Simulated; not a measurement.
Structures of equal composition on the (100) surface of rock-salt TaC: Zr on all Ta sites of the second plane; Zr on all Ta sites of the top plane. The slabs share one bottom face, and each structure is named by its start. These are constructed structures in small cells; real faces may alloy, dewet or reconstruct in larger ones, and not all known structures of the face are among them. Slabs of about 11 Å with all that they carry, Fermi-Dirac smearing of 0.1 eV. Bottom of the slabs: a bare face, its two planes held. Relaxed from the named starts with such symmetry as they have, on meshes of like density; energies extrapolated to zero smearing; no spin-orbit coupling, no U. Spin-polarised runs, if any, are marked in brackets, and their order is one that fits the cell; the others ran without spin.

Host crystal: rock-salt TaC, a metal or without a clear band gap (PBE).

Method: r2SCAN, at the PBE geometry (plane waves to 500 eV, PAW).

Question: Put the candidates in order of energy per 1x1 cell, lowest first, for r2SCAN, at the PBE geometry.

Answer: Zr on all Ta sites of the second plane (0.000 eV), Zr on all Ta sites of the top plane (0.024 eV)
